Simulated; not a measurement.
Competing hops of interstitial Cu in bixbyite In2O3 with all lengths changed by -1 %, charge state +1

Defect migration in bixbyite In2O3 with all lengths changed by -1 %: interstitial Cu, charge state +1. Level of theory: PBE, PAW (plane waves to 420 eV).

80-site cell at the strained lattice (strain from the relaxed PBE one, atoms relaxed), one k-point at (0.250, 0.250, 0.250), smearing 0.01 eV, spin-restricted, no finite-size correction. Static, classical nuclei. The charge state is imposed; whether it is stable for some Fermi level was not computed. Sites that were not tried may lie lower.

Barriers: single points on a 2×2×2 k-point mesh shifted by half a step at the bands' geometries.

```tsv
Route	Start site over the lowest site run (eV)	Hop (Å)	Forward barrier (eV)	Backward barrier (eV)	Neighbours at the start	Neighbours at the saddle	Saddle order	Forward, on the band's own sampling (eV)
several atoms move together, Cu the farthest	0.00	1.83	0.38	0.38	In at 2.40; O at 1.88, O at 1.90, O at 2.09 Å	2 O at 1.94, 2 O at 2.24 Å	not checked, on a symmetry element	0.38
```

Paths come from CI-NEB runs.  A band can be held on a symmetry element, so unchecked saddle points there may be too high. A further band (one Cu atom jumps by itself, 1.82 Å) gave 0.18 eV forward on its own sampling, 0.18 eV above the lowest site run, but a shoulder points to a second hump between its images, so it is not taken as a result. A further band (several atoms move together, Cu the farthest, 2.80 Å) gave 0.38 eV forward on its own sampling, 0.38 eV above the lowest site run, but the program raised a doubt about an end point of the band, so it is not taken as a result.
